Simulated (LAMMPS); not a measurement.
Simulation of a symmetric tilt boundary about [001] in Au (fcc), boundary plane (310).

All values are model results, not measurements: classical MD, pair style eam, the elements' _u3.eam files (universal-3 set of Foiles, Baskes and Daw); code LAMMPS.

Σ5, energy 0.63 J/m² at 0 K; heated in steps, 60 ps sampled at each, free outer surfaces; steps at which the grains lost their order are left out.

```tsv
T (K)	disordered width (Å)	disordered share in the grains
668	2.7	0.00
936	?	0.00
1070	?	0.04
```

**Question.** Complete the blanks.

**Answer.** 
- 1070, disordered width (Å): 11.9
- 936, disordered width (Å): 5.5
